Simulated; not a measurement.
Base system: SnO (space group P4/nmm, No. 129; layered, stacked along the Cartesian z axis; relaxed with 0.1 eV smearing).

```
CELL_PARAMETERS angstrom
      3.76851     0.00000     0.00000
      0.00000     3.76851     0.00000
      0.00000     0.00000     4.55708
ATOMIC_POSITIONS crystal
  Sn 0.50000 0.00000 0.74617
  Sn 0.00000 0.50000 0.25383
  O  0.50000 0.50000 0.00000
  O  0.00000 0.00000 0.00000
```

Cartesian axes are those of the cell as printed.

Computed with PBEsol-D3(BJ) (PAW; 420 eV plane waves; no spin-orbit coupling).

Strains are applied to the cell and any free atomic positions relax; under biaxial strain the out-of-plane vector relaxes too.

One change was made to it. Results:

| quantity | base | after |
|---|---|---|
| shortest interatomic distance | 2.211 Å | 2.222 Å |
| pressure (mean of the normal stresses, compression positive) | 0.0 GPa | -1.4 GPa |

**Question.** What was done to the base?
A. biaxial strain +1.20 %, plane normal [001], relaxed out of plane
B. biaxial strain +0.60 %, plane normal [001], relaxed out of plane
C. biaxial strain +3.00 %, plane normal [001], relaxed out of plane

**Answer.** A, biaxial strain +1.20 %, plane normal [001], relaxed out of plane. For comparison, the pressure in the other runs: biaxial strain +0.60 %, plane normal [001], relaxed out of plane gives -0.7 GPa; biaxial strain +3.00 %, plane normal [001], relaxed out of plane gives -3.2 GPa.

Whether these cells are dynamically stable was not tested. All final runs are without spin polarisation.
